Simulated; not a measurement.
CsHgF3 (Pm-3m, No. 221, 5 atoms in the cell; start mp-561947), treated with PBEsol (PAW).

Run with plane-wave cutoff 500 eV, 10×10×10 k mesh, Fermi–Dirac smearing 0.05 eV, scalar-relativistic PAW data made under PBE.

Cell (relaxed at this level):

```
CELL_PARAMETERS angstrom
      4.57126     0.00000     0.00000
      0.00000     4.57126     0.00000
      0.00000     0.00000     4.57126
ATOMIC_POSITIONS crystal
  Cs 0.00000 0.00000 0.00000
  Hg 0.50000 0.50000 0.50000
  F  0.00000 0.50000 0.50000
  F  0.50000 0.00000 0.50000
  F  0.50000 0.50000 0.00000
```

**Question.** What does this level give for the band gap?

**Answer.** 
- band gap: 0.53 eV (on the SCF k mesh)

Note: the relaxation could not lower the start's symmetry, so the cell can be a saddle point above a distorted one.

Spin–orbit coupling is not included.

Static lattice: no zero-point or thermal effects.

A start named mp-… is a Materials Project structure, which need not be a measured phase.
